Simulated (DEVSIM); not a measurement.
Device: Ru/Ta2O5/n-Si capacitor, at 400 K.

| layer (left to right) | material | thickness (nm) | Nd (cm⁻³) |
|---|---|---|---|
| 1 | Ta2O5 | 2.80 | - |
| 2 | Si | 410 | 2e18 |

Metal gate on the left, work function 4.7 eV. Fixed charge at the semiconductor interface -3.3e10 cm⁻² (in units of +e); no interface traps.

Constants are typed, rounded textbook-type inputs, not results; the design itself was drawn at random and stands for no fabricated device. Values at 300 K; Nc and Nv go as T^1.5, mobilities as T to minus their exponent, the gap by Varshni's rule with the affinity fixed.

```csv
parameter,Ta2O5,Si
gap (eV),4.4,1.124
affinity (eV),3.3,4.05
permittivity,24,11.7
Nc (cm⁻³),-,2.86e19
Nv (cm⁻³),-,3.1e19
Varshni α (eV/K),-,0.000473
Varshni β (K),-,636
```

DEVSIM, 1D Poisson equation in equilibrium, Boltzmann statistics, complete ionisation; no quantum confinement or tunnelling. Metal contacts follow the ideal Schottky-Mott rule: no Fermi-level pinning, no interface dipoles.

The temperature was swept, all else fixed.

```
temperature (K)  minimum of the low-frequency capacitance (μF/cm²)  flat-band voltage (V)  threshold voltage (band bending 2φF) (V)
---------------  -------------------------------------------------  ---------------------  ----------------------------------------
250                                                          0.412                   0.60                                     -0.54
300                                                          0.424                   0.58                                     -0.51
350                                                          0.448                   0.56                                     -0.47
400                                                          0.462                   0.54                                     -0.44
450                                                          0.495                   0.52                                     -0.40
500                                                          0.516                   0.50                                     -0.36
```

From the first row to the last the minimum of the low-frequency capacitance goes from 0.412 to 0.516. From the first row to the last the flat-band voltage goes from 0.60 to 0.50.
